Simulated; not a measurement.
Consider a (001) superlattice of 6 double layers of MgS and 6 of ZnSe (both in the zinc blende type), in-plane lattice that of MgS strained by +3 %; the cell holds Mg6S6Zn6Se6; its two interfaces are unlike, and offsets are their mean (MgS held in this type, which need not be the stable form). Offsets are the edge of ZnSe less that of MgS.

Values marked by level come from PBE (plane waves to 420 eV, PAW); HSE06 (plane waves to 420 eV, PAW); HSE06 with spin-orbit coupling (plane waves to 420 eV, PAW). Geometries and values that name no level are of the first. Values not marked SOC have no spin–orbit coupling; PBE gaps are too small against experiment. Its k-point mesh 6×6×1, Fermi–Dirac width 0.01 eV. HSE06 ran on meshes of its own (4×4×1, 5×5×4); its edges and gaps are taken over the mesh and over extra points off it, mostly where PBE has its edges.

Task: Predict its period, gap and band alignment.

Result: 
* **period**: 33.08 Å
* **in-plane lattice vector**: 4.150 Å
* **strain of bulk MgS held on this lattice, in plane and along the normal**: +3.00 %, then -4.46 %
* **strain of bulk ZnSe held on this lattice, in plane and along the normal**: +2.38 %, then -2.74 %
* **PBE gap of the superlattice over the mesh and listed points off it**: 1.53 eV
* **HSE06 gap of the superlattice over the mesh and listed points off it**: 2.59 eV
* **HSE06+SOC gap of the superlattice over the mesh and listed points off it**: 2.45 eV
* **valence offset, ZnSe less MgS (PBE)**: +1.18 eV
* **valence offset, ZnSe less MgS (HSE06 edges on the PBE line-up)**: +1.28 eV
